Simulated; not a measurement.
Here is the system:

```
BaTiO3
1.0
    3.93042     0.00000     0.00000
    0.00000     3.93042     0.00000
    0.00000     0.00000     3.95870
Ba Ti O
1 1 3
Direct
  0.50000   0.50000   0.57737
  0.00000   0.00000   0.08787
  0.00000   0.50000   0.06639
  0.50000   0.00000   0.06639
  0.00000   0.00000   0.56196
```

These are PBEsol with spin-orbit coupling, rigid bands (plane waves, PAW) values and carry that method's errors. Condition of this run: hydrostatic pressure 5 GPa with spin-orbit coupling (the target of the relaxation). How the cell was made: cell and atoms relaxed with PBEsol, then loaded as said.

### Question
What conductivity effective mass do dilute holes have at 300 K?

### Answer
1.19 (x), 1.19 (y), 11.2 (z) mₑ.

### Question
What conductivity effective mass do dilute electrons have at 300 K?

### Answer
0.42 (x), 0.42 (y), 7.8 (z) mₑ.

### Question
And the band gap?

### Answer
1.88 eV at this level; semilocal functionals usually fall short of the measured gap.

Rigid bands, one relaxation time for all states, no polarons.
